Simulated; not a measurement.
**Effect of x(Zr) = 0.5, 12 atoms, I4_1/amd on HfO2**

Base system: HfO2 in the fluorite structure (space group Fm-3m, No. 225; a = 5.0438 Å).

The other end (x = 1) is ZrO$_{2}$ in the fluorite structure (space group Fm-3m, No. 225): 10.82 Å³/atom, gap 3.33 eV; this end may not be an ambient phase.

It is then changed as follows: a fraction x = 0.5 of the Hf sites is given to Zr, ordered in a cell of 12 atoms (starting symmetry I4_1/amd) and fully relaxed.

All numbers come from PBEsol (PAW, scalar-relativistic without spin-orbit coupling). Settings: 9×9×9 k-points, 0.05 eV Fermi–Dirac smearing, for the changed cell.

| quantity | base | changed | shift |
|---|---|---|---|
| volume per atom | 10.69 Å³ | 10.76 Å³ | +0.064 Å³ |
| density | 10.90 g/cm³ | 8.59 g/cm³ | -2.31 g/cm³ |
| band gap | 3.69 eV | 3.46 eV | -0.23 eV |
| gap character (in this cell's own zone, which can be folded) | – | direct at Γ | – |
| valence-band top at Γ (three highest levels, from the VBM) | – | 0.00, -0.23, -0.25 eV | – |
| mixing energy | – | 0 meV/atom | – |
| deviation of the volume from the linear (Vegard-type) interpolation | – | 0.0 % | – |
| bowing parameter b of this ordering, from Eg = [1−x] Eg[0] + x Eg[1] − b x [1−x] | – | 0.2 eV | – |
| mean first-shell distances | – | Hf–O 2.185 Å (end compound 2.184 Å), Zr–O 2.192 Å (end compound 2.193 Å) | – |

Each cell is one ordered arrangement of few atoms, which overstates ordering effects compared with a random alloy. Spin-orbit coupling, missing from the scalar runs, can matter with Hf. Stability against distortions was not tested. This is not the structure that HfO2 has at room temperature and ambient pressure. This is not the structure that ZrO2 has at room temperature and ambient pressure. Labels are those of the standard path for the cell's own space group.
